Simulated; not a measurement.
Consider SiC (space group P6_3mc, No. 186; a = 3.0941 Å, c = 10.1292 Å).

(Cell as relaxed with PBE.)

Levels (PAW, earlier PAW set): PBE (420 eV, spin-orbit coupling left out); PBEsol (420 eV, without spin-orbit coupling).

Each level relaxes its own structure.

```json
[
 {"base": "volume per atom", "PBE": "10.50 Å³", "PBEsol": "10.33 Å³"},
 {"base": "lattice parameter a", "PBE": "5.847 bohr", "PBEsol": "5.817 bohr"},
 {"base": "band gap", "PBE": "2.22 eV", "PBEsol": "2.12 eV"}
]
```

One thing is altered: cell and atoms relaxed at a pressure of 15 GPa.

| quantity | PBE | PBEsol |
|---|---|---|
| shift of the gap caused by the change | +0.01 eV | … |
| band gap | 2.24 eV | … |
| gap character | indirect, Γ → M | … |
| volume per atom | 9.86 Å³ | … |

Task: What does PBEsol give?

Result: 
- shift of the gap caused by the change, PBEsol: +0.01 eV
- band gap, PBEsol: 2.13 eV
- gap character, PBEsol: indirect, Γ → M
- volume per atom, PBEsol: 9.73 Å³

PBE's band gap lies 0.11 eV above PBEsol's; PBE's volume per atom lies 0.13 Å³ above PBEsol's (1.4 %); the two agree on the shift of the gap caused by the change and gap character. Neither level is exact; PBEsol is the comparison here, not a measurement.

Load acts through the strain it causes; cell and atoms are relaxed under it. No phonon test of stability was made. No other phases were tried under pressure.
